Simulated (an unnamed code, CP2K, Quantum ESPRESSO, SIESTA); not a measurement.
# Code comparison for KHF₂ (P1, 8 atoms in the cell)

Self-consistent single point, at a second geometry (atoms moved at random). First geometry:

```yaml
crystal:
  lattice:
    - [-2.79946, 2.79946, 3.35283]
    - [2.79946, -2.79946, 3.35283]
    - [2.79946, 2.79946, -3.35283]
  atoms:
    - { symbol: K, position: [0.75000, 0.75000, 0.00000] }
    - { symbol: K, position: [0.25000, 0.25000, 0.00000] }
    - { symbol: H, position: [0.50000, 0.00000, 0.50000] }
    - { symbol: H, position: [0.00000, 0.50000, 0.50000] }
    - { symbol: F, position: [0.35594, 0.85594, 0.21188] }
    - { symbol: F, position: [0.64406, 0.14406, 0.78812] }
    - { symbol: F, position: [0.85594, 0.64406, 0.50000] }
    - { symbol: F, position: [0.14406, 0.35594, 0.50000] }
```

Second geometry:
```yaml
crystal:
  lattice:
    - [-2.79946, 2.79946, 3.35283]
    - [2.79946, -2.79946, 3.35283]
    - [2.79946, 2.79946, -3.35283]
  atoms:
    - { symbol: K, position: [0.75802, 0.74806, 0.01864] }
    - { symbol: K, position: [0.24558, 0.25142, 0.99584] }
    - { symbol: H, position: [0.50092, 0.00917, 0.49401] }
    - { symbol: H, position: [0.00248, 0.49055, 0.49000] }
    - { symbol: F, position: [0.35851, 0.85294, 0.21858] }
    - { symbol: F, position: [0.64900, 0.14332, 0.78277] }
    - { symbol: F, position: [0.84274, 0.64863, 0.50088] }
    - { symbol: F, position: [0.14276, 0.35591, 0.49929] }
```

Shared settings, as the unnamed code writes them: kpoints.mp_grid.grid = 7 7 7; scf.occupations.method = fermi_dirac; scf.occupations.width = 0.05 eV. Potentials and cutoffs stand in the table.

```tsv
code	model	ΔF from the first geometry (meV/atom)	pressure (GPa)	largest force (eV/Å)	gap on the mesh (eV)	cutoff
CP2K	LDA (Pade form), GPW, DZVP-MOLOPT-SR-GTH basis, GTH-PADE potentials (GTH_POTENTIALS)	13.9	-1.85	–	6.802	grid 550 Ry
unnamed code	LDA (PW92), PAW files made with PBE	–	-2.84	–	6.701	default
Quantum ESPRESSO	LDA (PZ), GBRV 1.5 ultrasoft (LDA) pseudopotentials	13.9	-3.03	1.148	6.681	40 Ry
SIESTA	LDA PW92, numerical atomic orbitals DZP, PseudoDojo LDA standard norm-conserving potentials (rewritten from UPF to PSML)	14.4	-3.70	1.179	6.342	grid 400 Ry
```

Size of the force on each atom (eV/Å): Sizes of forces hide their directions.

| code | K1 | K2 | H3 | H4 | F5 | F6 | F7 | F8 |
|---|---|---|---|---|---|---|---|---|
| Quantum ESPRESSO | 0.189 | 0.107 | 0.584 | 0.812 | 1.148 | 0.771 | 0.819 | 0.092 |
| SIESTA | 0.184 | 0.116 | 0.586 | 0.962 | 1.179 | 0.752 | 0.869 | 0.184 |

A dash marks a value that a program does not give, or that is left out as unsure.

Gaps are read on the mesh.

The spread over the programs that give each value: pressure within 1.85 GPa; gap on the mesh within 0.460 eV.

CP2K and SIESTA use small atom-centred bases, whose incompleteness enters pressures, forces and empty levels differently from a plane-wave cutoff. The unnamed code's pressure is given at a fixed set of plane waves, as the other plane-wave codes print theirs; with its correction for the finite basis it is -2.17 GPa (the shift shows how far the cutoff is from converged). The same LDA comes in different parametrisations, which differ slightly. In the gap, SIESTA lies more than 0.12 eV from the median of the plane-wave programs.

The starting cell comes from a database of computed structures (which also holds hypothetical and non-ambient phases and stackings), without a prior relaxation at this level. For this run, on top of that: atoms moved at random.

Keys are those of the unnamed code.
